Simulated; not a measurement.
A self-consistent single point of a (100) slab of GaN (cut from a parent of space group no. 186; 12 atoms in the cell) with the program.

Method: PBE, harder PAW files (source: dft) (plane waves).

```
CELL_PARAMETERS angstrom
      3.23389     0.00000     0.00000
      0.00000     5.26557     0.00000
      0.00000     0.00000    21.36450
ATOMIC_POSITIONS crystal
  Ga 0.08333 0.49908 0.32765
  Ga 0.08333 0.99908 0.41382
  Ga 0.58333 0.49908 0.45691
  Ga 0.58333 0.99908 0.54309
  Ga 0.08333 0.49908 0.58618
  Ga 0.08333 0.99908 0.67235
  N  0.08333 0.87592 0.32765
  N  0.08333 0.37592 0.41382
  N  0.58333 0.87592 0.45691
  N  0.58333 0.37592 0.54309
  N  0.08333 0.87592 0.58618
  N  0.08333 0.37592 0.67235
```

Reference input (self-consistent single point, DFT, PBE, plane waves, PAW files): kpoints.mp_grid.grid = 8 5 1; hamiltonian.xc = pbe; hamiltonian.pseudopotentials = {kind: paw} (the program's default PAW files); scf.occupations.method = gaussian; scf.occupations.width = 0.1 eV; efield.axis = 3; efield.dipole_correction = true. This run's input differs from it in these lines:

```diff
@@ -24,3 +24,4 @@
   pseudopotentials:
     kind: paw
+    source: dft
 efield:
```

The program printed (abridged):

```
SCF iter   1: F=—  HF=-52798.176333 eV  |F-HF|=—  |Δ(HF+E_count)|=         —  Δρ=1.06e-1  dr2=6.30e1  ethr=3.10e-3  p=0.000 e·Å  D=1.21e-13 V/Å  ΔV_dip=-0.00 eV  dr2_dipole=2.93e-8  V_vac-E_F(+/−)=8.31/8.31 eV  ⟨swp⟩=6.5  Hψ=5763  notcnv=0  defer=30
all-band conjugate gradients solve this SCF's bands
efield: sawtooth ramp at fractional position 0.9500 (placed from the atoms, in the widest stretch of the axis that holds none …
   [... lines left out ...]
SCF iter  11: F=—  HF=-52784.561353 eV  |F-HF|=—  |Δ(HF+E_count)|=   3.62e-7  Δρ=6.75e-6  dr2=1.94e-7  ethr=1.12e-9  p=0.000 e·Å  D=4.68e-7 V/Å  ΔV_dip=-0.00 eV  dr2_dipole=1.24e-10  V_vac-E_F(+/−)=5.48/5.48 eV  ⟨swp⟩=2.1  Hψ=1848  notcnv=0  defer=140
SCF iter  12: F=-52784.561353 eV  HF=-52784.561353 eV  |F-HF|=5.69e-9  |Δ(HF+E_count)|=   6.84e-8  Δρ=1.89e-6  dr2=8.08e-9  ethr=6.41e-11  p=0.000 e·Å  D=1.96e-7 V/Å  ΔV_dip=-0.00 eV  dr2_dipole=9.05e-12  V_vac-E_F(+/−)=5.48/5.48 eV  ⟨swp⟩=15.8  [...]
SCF 1 converged in 12 iterations: F = -52784.561353 eV  dr2 = 8.08e-9
Free energy (F): -52784.561353 eV
Internal energy: -52784.534674 eV  (E = F + TS)
E sigma→0 (E₀):  -52784.548013 eV
Entropy (-TS):   -0.026679 eV (-2.223 meV/atom)
Fermi energy:    1.079015 eV
Dipole field:    D = -0.000003 V/Å  (p = -0.000006 e·Å, saw-weighted, corrected)
Work function:   Φ+ = 5.4815 eV   Φ− = 5.4814 eV
Levels:          The Fermi level and band energies are counted from a zero that moves with the ramp; work functions are not
--- Forces (eV/Å), atoms counted from 1 ---
  atom   1  Ga     0.00000000     1.75253774     0.26074971
  atom   2  Ga     0.00000000    -0.43069429    -0.59836115
  atom   3  Ga     0.00000000     0.33791771    -0.01367832
  atom   4  Ga     0.00000000     0.33791747     0.01367951
  atom   5  Ga     0.00000000    -0.43069321     0.59836070
  atom   6  Ga     0.00000000     1.75253589    -0.26074886
  atom   7  N      0.00000000    -0.99273129    -0.22900817
  atom   8  N      0.00000000    -0.57679140    -0.06202016
  atom   9  N      0.00000000    -0.09022889     0.46009439
  atom  10  N      0.00000000    -0.09022909    -0.46009558
  atom  11  N      0.00000000    -0.57679104     0.06201800
  atom  12  N      0.00000000    -0.99273054     0.22900932
```

The run converged in 12 iterations. Against the reference run the largest force moves little (1.765 to 1.772 eV/Å). The full log also holds: “WARN basis.ecutwfc = 1020 eV, the default”.

The starting cell comes from a database of computed structures (which also holds hypothetical and non-ambient phases and stackings), without a prior relaxation at this level. The slab is cut from that crystal, and its faces are unrelaxed. The cut leaves each surface atom with two of its four bonds; the usual (100) face of wurtzite GaN, cut between the double layers, breaks only one per atom, so the missing gap and the work function here aren't those of that face. Its lattice was rescaled in the plane by a random factor within 2.5 % of one. Spin polarisation is off, though cut faces can carry moments; the slab shows no gap. Forces in this geometry exceed 1 eV/Å.

Cost on one core of a shared machine: roughly 2 min.

Keys are those of the program.
